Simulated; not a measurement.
Start from LaWN$_{3}$ (space group P4mm, No. 99; a = 3.934 Å, c = 4.136 Å; a cell from a computed database, its experimental status unchecked).

Modification: a hydrostatic pressure of 3 GPa.

Levels (PAW): PBEsol (420 eV, no spin-orbit coupling); PBEsol+SOC (420 eV, noncollinear with spin-orbit coupling).

The geometry is relaxed with PBEsol.

- PBEsol pressure: 3.0 GPa

Problem. What does PBEsol+SOC give at this geometry for the pressure?

Solution. The pressure decreases by 0.3 GPa, from 3.0 GPa to 2.7 GPa.

Single points use the geometry relaxed with PBEsol. The spin-orbit shifts are approximate. Load acts through the strain it causes; cell and atoms are relaxed under it. Whether these cells are dynamically stable was not tested. The runs without spin-orbit coupling are not spin-polarised.
